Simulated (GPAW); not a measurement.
## A series of runs on Sb2Pt (Pa-3, 12 atoms in the cell)

```
CELL_PARAMETERS angstrom
      6.34767     0.00000     0.00000
      0.00000     6.34767     0.00000
      0.00000     0.00000     6.34767
ATOMIC_POSITIONS crystal
  Sb 0.37525 0.12475 0.87525
  Sb 0.62475 0.87525 0.12475
  Sb 0.12475 0.87525 0.37525
  Sb 0.87525 0.12475 0.62475
  Sb 0.87525 0.37525 0.12475
  Sb 0.12475 0.62475 0.87525
  Sb 0.62475 0.62475 0.62475
  Sb 0.37525 0.37525 0.37525
  Pt 0.00000 0.50000 0.50000
  Pt 0.50000 0.50000 0.00000
  Pt 0.50000 0.00000 0.50000
  Pt 0.00000 0.00000 0.00000
```

Base run A: PBE, GPAW PAW datasets PBE (gpaw-data 1.0.1) (GPAW), self-consistent single point.

Its settings: mode = pw; ecut = 600 eV; xc = PBE; kpts = 4 4 4; mesh shift (steps) = 0 0 0; occupations.name = methfessel-paxton; occupations.width = 0.1 eV; occupations.order = 0; nbands = -16; convergence.density = 1e-05 e/electron; symmetry.symmorphic = false; symmetry.tolerance = 0.0005; maxiter = 100.

The starting cell comes from a database of computed structures (which also holds hypothetical and non-ambient phases and stackings), without a prior relaxation at this level. Its lattice was rescaled by a random factor within 2.5 % of one. Spin polarisation is off. In the base run, with a pressure of about 12 GPa the cell is away from its equilibrium volume at this level.

ΔF is the free energy per atom less that of run A. 

Run A gave: pressure (GPa) 12.20; largest force (eV/Å) 0.152; TS (meV/atom) 0.9.

Runs:
- B: occupations.width: 0.1 eV → 0.2 eV
- C: occupations.name: methfessel-paxton → fermi-dirac; occupations.width: 0.1 eV → 0.05 eV; occupations.order: 0 → default
- D: occupations.name: methfessel-paxton → fermi-dirac; occupations.width: 0.1 eV → 0.2 eV; occupations.order: 0 → default
- E: occupations.width: 0.1 eV → 0.05 eV; occupations.order: 0 → 1
- F: occupations.width: 0.1 eV → 0.2 eV; occupations.order: 0 → 1
- G: occupations.name: methfessel-paxton → marzari-vanderbilt; occupations.width: 0.1 eV → 0.05 eV; occupations.order: 0 → default
- H: occupations.name: methfessel-paxton → marzari-vanderbilt; occupations.width: 0.1 eV → 0.3 eV; occupations.order: 0 → default
- I: occupations.name: methfessel-paxton → improved-tetrahedron-method; occupations.width: 0.1 eV → default; occupations.order: 0 → default

**Question.** What does run D change against A?

**Answer.** The free energy drops by 10.5 meV/atom, the pressure goes from 12.20 to 12.43 GPa and the largest force goes from 0.152 to 0.210 eV/Å.

**Question.** What does run G change against A?

**Answer.** The free energy hardly moves (within 1 meV/atom), the pressure moves little (12.20 to 12.17 GPa) and the largest force goes from 0.152 to 0.160 eV/Å.

**Question.** What does run I change against A?

**Answer.** The free energy stays essentially unchanged (within 1 meV/atom), the pressure goes from 12.20 to 12.09 GPa and the largest force goes from 0.152 to 0.119 eV/Å.

```json
[
 {"run": "A", "ΔF (meV/atom)": "0.00", "pressure (GPa)": "12.20", "largest force (eV/Å)": "0.152", "TS (meV/atom)": "0.9"},
 {"run": "B", "ΔF (meV/atom)": "-1.21", "pressure (GPa)": "12.25", "largest force (eV/Å)": "0.164", "TS (meV/atom)": "3.2"},
 {"run": "C", "ΔF (meV/atom)": "-0.26", "pressure (GPa)": "12.21", "largest force (eV/Å)": "0.156", "TS (meV/atom)": "1.4"},
 {"run": "D", "ΔF (meV/atom)": "-10.5", "pressure (GPa)": "12.43", "largest force (eV/Å)": "0.210", "TS (meV/atom)": "24.9"},
 {"run": "E", "ΔF (meV/atom)": "0.52", "pressure (GPa)": "12.15", "largest force (eV/Å)": "0.158", "TS (meV/atom)": "0.1"},
 {"run": "F", "ΔF (meV/atom)": "0.40", "pressure (GPa)": "12.20", "largest force (eV/Å)": "0.148", "TS (meV/atom)": "0.0"},
 {"run": "G", "ΔF (meV/atom)": "0.52", "pressure (GPa)": "12.17", "largest force (eV/Å)": "0.160", "TS (meV/atom)": "0.1"},
 {"run": "H", "ΔF (meV/atom)": "-0.24", "pressure (GPa)": "12.24", "largest force (eV/Å)": "0.164", "TS (meV/atom)": "1.7"},
 {"run": "I", "ΔF (meV/atom)": "0.79", "pressure (GPa)": "12.09", "largest force (eV/Å)": "0.119", "TS (meV/atom)": "0.0"}
]
```
